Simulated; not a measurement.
Mo (bcc), {112} plane, cut in the gap of 1.29 Å, slip along 1/2<111>. One fault in a tilted periodic cell of 12 layers (15.486 Å high, held); atoms relax along the normal alone, which with the held height raises the peaks somewhat. Slip vector 2.738 Å long. k-points: Γ-centred 15×9×3 mesh; occupations: Fermi-Dirac, 0.10 eV; spin polarisation not allowed. Spin-orbit coupling is left out.

**Question.** What is the computed shape of the fault-energy line (peak, inner minima, steepest slope) (PBE run with an electronic-structure code)?

**Answer.** 
* **highest fault energy on the line**: 1490 mJ/m² at 0.58 of the slip
* **inner minima (faults that can rest on this line)**: none on the points computed
* **steepest rise (ideal shear stress of rigid slip, from neighbouring points)**: 17 GPa
* **pressure of the held cell at the peak**: 2.01 GPa
(fraction of slip, γ (mJ/m²)): (0.000, 0); (0.083, 179); (0.167, 571); (0.250, 928); (0.333, 1166); (0.417, 1325); (0.500, 1445); (0.583, 1486); (0.667, 1383); (0.750, 1099); (0.833, 642); (0.917, 192)
